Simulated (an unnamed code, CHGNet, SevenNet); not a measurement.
# WO₃ (P4/nmm, No. 129; high-temperature phase): properties by level of theory

```csv
level (code),equilibrium lattice constant a (Å),lattice parameter c (Å)
CHGNet 0.3.0,5.446,3.903
SevenNet-0,5.447,3.897
SevenNet-l3i5,5.446,3.902
LDA (unnamed code),5.286,3.882
PBE (unnamed code),5.343,4.017
PBE-D3(BJ) (unnamed code),5.326,4.010
```

Caveats: a distance lies near a switch of the dispersion term, which can move the cell (PBE-D3(BJ)). The unnamed code's density-functional and Hartree–Fock values are scalar-relativistic unless marked +SOC, with PAW data made under PBE.

Static lattice: no zero-point or thermal effects.

The unnamed code is a first-principles code.
